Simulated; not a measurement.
Start of a relaxation of TaS2 on MoSSe (MoSSe trigonal-prismatic (1H); TaS2 trigonal-prismatic (1H); facing atoms over hollows or bridges; layers strained to one cell):

```xyz
6
Lattice="3.2171 0.0000 0.0000 -1.6086 2.7861 0.0000 0.0000 0.0000 27.4900" Properties=species:S:1:pos:R:3 pbc="T T T"
S      1.6086     0.9287     9.0000
Mo     0.0000     1.8574    10.5300
Se     1.6086     0.9287    12.2500
S      0.0000     0.0000    15.3500
Ta     1.6086     0.9287    16.9200
S      0.0000     0.0000    18.4900
```

Method: PBE (plane waves to 420 eV, PAW). Spin–orbit coupling is left out; the runs are not spin-polarised. Its k-point mesh 15×15×1, Fermi–Dirac width 0.05 eV. A dipole correction is on.

Without a dispersion term the force test is met over a range of spacings. Held fixed: the whole cell; free forces relaxed under 0.012 eV/Å.

Problem. What does it relax into, and how much energy is released?

Solution. The energy falls by 0.052 eV, and the end has space group P3m1, which the start had and the run cannot lower; the largest move of an atom within the cell is 0.426 Å (S6).

```xyz
6
Lattice="3.2171 0.0000 0.0000 -1.6086 2.7861 0.0000 0.0000 0.0000 27.4900" Properties=species:S:1:pos:R:3 pbc="T T T"
S      1.6086     0.9287     8.6018
Mo     0.0000     1.8574    10.1413
Se     1.6086     0.9287    11.8582
S      0.0000     0.0000    15.7097
Ta     1.6086     0.9287    17.3131
S      0.0000     0.0000    18.9158
```
